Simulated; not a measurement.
Consider MgSe in the rock salt structure (space group Fm-3m, No. 225; a = 5.508 Å). Axes: x, y, z lie along the cube axes.

Method: PBE/PAW, scalar-relativistic without spin-orbit coupling.

For the base:

| Quantity | Result |
|---|---|
| Smallest direct gap | 2.40 eV |
| Valley order | X along ⟨100⟩ 1.77 eV; Γ 2.40 eV |
| Electron mass | 0.48 mₑ along k, 0.24 mₑ across (at X) |

Perturbation: uniaxial strain ε_zz = +1.50 %, all other strain components held at zero; the atoms relax in the strained cell.

**Question.** Predict the new smallest direct gap, valley order and electron mass.

**Answer.** The smallest direct gap drops by 0.14 eV to 2.26 eV; the valley order (the lowest conduction-band minima on the path, energy above the VBM, named in the base's zone) becomes X along [100] 1.68 eV; X along [001] 1.74 eV; Γ 2.26 eV (base: X along ⟨100⟩ 1.77 eV; Γ 2.40 eV); the electron mass becomes 0.47 mₑ along k, 0.24 mₑ across (at X) (base: 0.48 mₑ along k, 0.24 mₑ across (at X)).

Masses are band curvatures over ±0.01 Å⁻¹ around the edge. Along k means along the line from Γ to the band edge. No phonon test of stability was made.
